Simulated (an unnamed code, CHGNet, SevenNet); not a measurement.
**CaCd2P2 (P-3m1, No. 164; start mp-9570): properties by level of theory**

| level (code) | equilibrium lattice constant a (Å) | c axis length (Å) |
|---|---|---|
| CHGNet 0.3.0 (CHGNet) | 4.355 | 6.947 |
| SevenNet-0 (SevenNet) | 4.320 | 7.072 |
| SevenNet-l3i5 (SevenNet) | 4.327 | 7.057 |
| PBEsol (unnamed code) | 4.246 | 6.930 |

Caveats: the relaxation could not lower the start's symmetry, so the cell can be a saddle point above a distorted one (CHGNet 0.3.0, SevenNet-0, SevenNet-l3i5, PBEsol). The unnamed code's density-functional and Hartree–Fock values are scalar-relativistic unless marked +SOC, with PAW data made under PBE.

The computed numbers hold no vibrational or temperature effects.

A start named mp-… is a Materials Project structure, which can be a computed phase never made.

The unnamed code is an electronic-structure program.
